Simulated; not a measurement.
The starting structures come from a database of crystals and need not be the phases stable at ambient conditions.

**Evanescent states of V2Pb3O8 (R-3m, not sure to be the ambient phase, 13 atoms a cell, 14.6 Å³ an atom, -2 GPa at this level) along the normal of (101)**

All values below come from r2SCAN (plane waves, PAW).

The gap is the functional's own, uncorrected, and κ follows it; spin-orbit coupling is left out.

Energies count from the valence-band top; κ is the least over a 6×6 mesh across the current.

| E (eV) | κ (1/Å) | where |
|---|---|---|
| 0.08 | 0.106 | off Γ |
| 0.24 | 0.175 | off Γ |
| 0.40 | 0.220 | off Γ |
| 0.56 | 0.257 | off Γ |
| 0.72 | 0.294 | off Γ |
| 0.88 | ___ | off Γ |
| 1.04 | ___ | off Γ |
| 1.20 | ___ | off Γ |
| 1.36 | ___ | off Γ |
| 1.52 | ___ | off Γ |
| 1.68 | ___ | off Γ |
| 1.84 | ___ | off Γ |
| 2.00 | ___ | off Γ |
| 2.16 | ___ | off Γ |
| 2.32 | ___ | off Γ |
| 2.48 | ___ | off Γ |
| 2.64 | 0.285 | off Γ |
| 2.80 | 0.268 | off Γ |
| 2.96 | 0.245 | off Γ |
| 3.12 | 0.214 | off Γ |
| 3.28 | 0.113 | off Γ |

Question: What belongs in the gaps?

Answer: 
- 0.88, κ (1/Å): 0.341
- 1.04, κ (1/Å): 0.343
- 1.20, κ (1/Å): 0.345
- 1.36, κ (1/Å): 0.346
- 1.52, κ (1/Å): 0.344
- 1.68, κ (1/Å): 0.340
- 1.84, κ (1/Å): 0.336
- 2.00, κ (1/Å): 0.330
- 2.16, κ (1/Å): 0.322
- 2.32, κ (1/Å): 0.312
- 2.48, κ (1/Å): 0.300
